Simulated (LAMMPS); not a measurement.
Si (diamond structure) at 1270 K and zero pressure, started from the crystal, with several potentials, in cells of their own sizes.

The levels:
- MEAM AlSiMgCuFe.meam: classical MD, pair style meam, file AlSiMgCuFe.meam (LAMMPS); Jelinek, Groh, Horstemeyer, Houze, Kim, Wagner, Moitra and Baskes, Phys Rev B, 85, 245102 (2012)
- MEAM Si_1.meam.spline: classical MD, pair style meam/spline, file Si_1.meam.spline (LAMMPS); Lenosky, Sadigh, Alonso, Bulatov, de la Rubia, Kim, Voter and Kress, Modell Simul Mater Sci Eng, 8, 825 (2000)
- MEAM Si_2.meam.spline: classical MD, pair style meam/spline, file Si_2.meam.spline (LAMMPS); Du, Lenosky, Hennig, Goedecker, Wilkins, Phys Stat Sol, 248, 2050 (2011)
- MEAM library.meam-Si: classical MD, pair style meam, file library.meam (library.meam-Si) (LAMMPS); Baskes, Phys Rev B, 46, 2727-2742 (1992)
- SNAP Si_Zuo_JPCA2020.quadratic.snap: MD with a machine-learned potential, pair style snap, file Si_Zuo_JPCA2020.quadratic.snap (LAMMPS); Y. Zuo, C. Chen, X, Li, Z. Deng, Y. Chen, J. Behler, G. Csányi, A. V. Shapeev, A. P. Thompson, M. A. Wood, S. P. Ong, "Performance and Cost Assessment of Machine Learning Interatomic Potentials" J. Phys. Chem. A 124, 4, 731-745 (2020)
- SNAP Si_Zuo_JPCA2020.snap: MD with a machine-learned potential, pair style snap, file Si_Zuo_JPCA2020.snap (LAMMPS); Y. Zuo, C. Chen, X, Li, Z. Deng, Y. Chen, J. Behler, G. Csányi, A. V. Shapeev, A. P. Thompson, M. A. Wood, S. P. Ong, "Performance and Cost Assessment of Machine Learning Interatomic Potentials" J. Phys. Chem. A 124, 4, 731-745 (2020)
- Si.edip: classical MD, pair style edip, file Si.edip (LAMMPS); Justo, Bazant, Kaxiras, Bulatov and Yip, Phys Rev B, 58, 2539 (1998)
- Si.sw: classical MD, pair style sw, file Si.sw (LAMMPS); Stillinger and Weber,  Phys Rev B, 31, 5262, (1985)
- Si.tersoff: classical MD, pair style tersoff, file Si.tersoff (LAMMPS); Tersoff, Phys Rev B, 37, 6991 (1988)
- Si.tersoff.mod: classical MD, pair style tersoff/mod, file Si.tersoff.mod (LAMMPS); Kumagai, Izumi, Hara and Sakai, Comp Mat Sci, 39, 457 (2007)
- Si.tersoff.modc: classical MD, pair style tersoff/mod/c, file Si.tersoff.modc (LAMMPS)
- SiCGe.tersoff-Si(D)-Ge: classical MD, pair style tersoff, file SiCGe.tersoff (SiCGe.tersoff-Si(D)-Ge) (LAMMPS); Tersoff, Phys Rev B, 39, 5566 (1989)
- SiC_1994.tersoff: classical MD, pair style tersoff, file SiC_1994.tersoff (LAMMPS); Tersoff, Phys Rev B, 49, 16349 (1994)
- SiC_Erhart-Albe.tersoff: classical MD, pair style tersoff, file SiC_Erhart-Albe.tersoff (LAMMPS); Erhart and Albe, Phys Rev B, 71, 035211 (2005)

```json
[
 {"potential": "Si.edip", "state": "crystal; no diffusion seen in 30 ps", "volume": "20.0912 ± 0.0003 Å³/atom", "first peak of g(r)": "2.36 Å, height 4.7", "coordination number": "4.00 (counted to 2.94 Å)", "mean phonon frequency": "11.2 THz", "rough cost (ms per atom and simulated ps)": "1 to 3"},
 {"potential": "MEAM AlSiMgCuFe.meam", "state": "crystal; no diffusion seen in 30 ps", "volume": "21.150 ± 0.002 Å³/atom", "first peak of g(r)": "2.39 Å, height 6.3", "coordination number": "4.00 (counted to 3.02 Å)", "mean phonon frequency": "14.1 THz", "rough cost (ms per atom and simulated ps)": "3 to 10"},
 {"potential": "MEAM Si_1.meam.spline", "state": "crystal; no diffusion seen in 30 ps", "volume": "19.452 ± 0.006 Å³/atom", "first peak of g(r)": "2.32 Å, height 4.1", "coordination number": "4.00 (counted to 2.98 Å)", "mean phonon frequency": "9.5 THz", "rough cost (ms per atom and simulated ps)": "10 to 30"},
 {"potential": "MEAM Si_2.meam.spline", "state": "crystal; no diffusion seen in 30 ps", "volume": "19.698 ± 0.005 Å³/atom", "first peak of g(r)": "2.33 Å, height 4.1", "coordination number": "4.00 (counted to 2.98 Å)", "mean phonon frequency": "9.6 THz", "rough cost (ms per atom and simulated ps)": "10 to 30"},
 {"potential": "MEAM library.meam-Si", "state": "crystal; no diffusion seen in 30 ps", "volume": "20.940 ± 0.001 Å³/atom", "first peak of g(r)": "2.38 Å, height 5.9", "coordination number": "4.00 (counted to 2.98 Å)", "mean phonon frequency": "13.9 THz", "rough cost (ms per atom and simulated ps)": "1 to 3"},
 {"potential": "SNAP Si_Zuo_JPCA2020.quadratic.snap", "state": "crystal; no diffusion seen in 9.0 ps", "volume": "20.716 ± 0.007 Å³/atom", "first peak of g(r)": "2.36 Å, height 4.0", "coordination number": "4.00 (counted to 3.02 Å)", "mean phonon frequency": "9.0 THz", "rough cost (ms per atom and simulated ps)": "100 to 300"},
 {"potential": "SNAP Si_Zuo_JPCA2020.snap", "state": "crystal; no diffusion seen in 9.0 ps", "volume": "20.672 ± 0.007 Å³/atom", "first peak of g(r)": "2.36 Å, height 3.9", "coordination number": "4.00 (counted to 2.98 Å)", "mean phonon frequency": "8.9 THz", "rough cost (ms per atom and simulated ps)": "100 to 300"},
 {"potential": "Si.sw", "state": "crystal; no diffusion seen in 30 ps", "volume": "20.278 ± 0.001 Å³/atom", "first peak of g(r)": "2.36 Å, height 4.7", "coordination number": "4.00 (counted to 2.94 Å)", "mean phonon frequency": "11.0 THz", "rough cost (ms per atom and simulated ps)": "1 to 3"},
 {"potential": "Si.tersoff", "state": "crystal; no diffusion seen in 30 ps", "volume": "20.018 ± 0.002 Å³/atom", "first peak of g(r)": "2.35 Å, height 4.1", "coordination number": "4.00 (counted to 2.98 Å)", "mean phonon frequency": "9.0 THz", "rough cost (ms per atom and simulated ps)": "1 to 3"},
 {"potential": "Si.tersoff.mod", "state": "crystal; no diffusion seen in 30 ps", "volume": "20.487 ± 0.001 Å³/atom", "first peak of g(r)": "2.35 Å, height 4.6", "coordination number": "4.00 (counted to 3.02 Å)", "mean phonon frequency": "10.6 THz", "rough cost (ms per atom and simulated ps)": "3 to 10"},
 {"potential": "Si.tersoff.modc", "state": "crystal; no diffusion seen in 30 ps", "volume": "20.430 ± 0.002 Å³/atom", "first peak of g(r)": "2.36 Å, height 4.5", "coordination number": "4.00 (counted to 2.94 Å)", "mean phonon frequency": "10.4 THz", "rough cost (ms per atom and simulated ps)": "1 to 3"},
 {"potential": "SiCGe.tersoff-Si(D)-Ge", "state": "crystal; no diffusion seen in 30 ps", "volume": "20.5169 ± 0.0009 Å³/atom", "first peak of g(r)": "2.36 Å, height 4.5", "coordination number": "4.00 (counted to 2.98 Å)", "mean phonon frequency": "10.4 THz", "rough cost (ms per atom and simulated ps)": "1 to 3"},
 {"potential": "SiC_1994.tersoff", "state": "crystal; no diffusion seen in 30 ps", "volume": "20.517 ± 0.001 Å³/atom", "first peak of g(r)": "2.36 Å, height 4.3", "coordination number": "4.00 (counted to 2.94 Å)", "mean phonon frequency": "10.6 THz", "rough cost (ms per atom and simulated ps)": "1 to 3"},
 {"potential": "SiC_Erhart-Albe.tersoff", "state": "crystal; no diffusion seen in 30 ps", "volume": "20.489 ± 0.001 Å³/atom", "first peak of g(r)": "2.36 Å, height 4.8", "coordination number": "4.00 (counted to 2.98 Å)", "mean phonon frequency": "11.4 THz", "rough cost (ms per atom and simulated ps)": "1 to 3"}
]
```

Costs are rough: whole-run CPU time with set-up and analysis, from shared machines, in bands a factor of about three wide.

Caution (rows MEAM Si_1.meam.spline; MEAM Si_2.meam.spline; MEAM library.meam-Si; SNAP Si_Zuo_JPCA2020.quadratic.snap; SNAP Si_Zuo_JPCA2020.snap; Si.sw; Si.tersoff; SiCGe.tersoff-Si(D)-Ge; SiC_1994.tersoff): a run this short can hold a crystal over, or a liquid under, the potential's own melting point, which these runs don't give.

Caution: the potential MEAM library.meam-Si is a first-neighbour MEAM set with a 4 Å cutoff, used here without a parameter file and away from the static properties it was fitted to.

Caution (row SNAP Si_Zuo_JPCA2020.quadratic.snap): enthalpy drifts during the short constant-pressure average, though the crystal stays intact; the volume may be less settled than its statistical uncertainty suggests.

States go by the mean squared displacement: a species diffuses where it passes 1.5 Å², still rises and gives D over 1e-6 cm²/s; a crystal has left its structure where atoms lie 0.35 Å off their sites on average or a cubic box changes its shape by 3 %, or the axial ratios of another lie 8 % off the starting cell's, which the potential's own relaxation can also do.

Uncertainties are statistical and leave out the potential's own error.
